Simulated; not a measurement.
The (10-10) surface of beta Ge3N4 in its 1x1 cell (cut with top plane N, bottom plane N), outermost plane spacing 1.01 Å in the ideal cut (in the relaxation 4 Ge–N bonds formed; 2 Ge–N bonds broke)

These are r2SCAN, at the PBE geometry (plane waves to 500 eV, PAW) values and carry that method's errors.

Slab: 28 atoms, Ge12N16, 13.7 Å thick at the start; k 8x3x1, smearing 0.025 eV, dipole-corrected; single point; on the structure that PBE left under its start's symmetry; no spin, no spin-orbit, no U.

```yaml
surface energy (mean of both faces): 114 meV/Å^2
ionisation potential (bulk valence edge below the top vacuum level): 7.79 eV
cost: about 3 core-minutes (a rough figure)
```
